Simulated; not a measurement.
PbI2 (R-3m, No. 166, 6 atoms in the cell; start mp-569595), treated with r²SCAN (plane waves, PAW).

Numerical settings: plane-wave cutoff 500 eV, 10×10×10 k mesh, Fermi–Dirac smearing 0.05 eV, scalar-relativistic PAW data made under PBE.

Cell (relaxed at this level):

```yaml
crystal:
  lattice:
    - [2.31236, 1.33504, 14.67631]
    - [-2.31236, 1.33504, 14.67631]
    - [0.00000, -2.67008, 14.67631]
  atoms:
    - { symbol: Pb, position: [0.58320, 0.58320, 0.58320] }
    - { symbol: Pb, position: [0.41680, 0.41680, 0.41680] }
    - { symbol: I, position: [0.12578, 0.12578, 0.12578] }
    - { symbol: I, position: [0.87422, 0.87422, 0.87422] }
    - { symbol: I, position: [0.29217, 0.29217, 0.29217] }
    - { symbol: I, position: [0.70783, 0.70783, 0.70783] }
```

### Question
Predict the band gap.

### Answer

* **band gap**: 2.78 eV (on the SCF k mesh)

Note: the relaxation could not lower the start's symmetry, so the cell can be a saddle point above a distorted one; the cell has widely spaced layers and the level no dispersion term, so their spacing and the moduli can rest on weak binding.

Spin–orbit coupling is not included; with these elements it can move the gap by several tenths of an eV or more.

Computed values are for the static lattice.

It cost around 7 core-minutes (rough) of CPU time.

A start named mp-… is a Materials Project structure, which need not be a measured phase.

The program is a first-principles code.
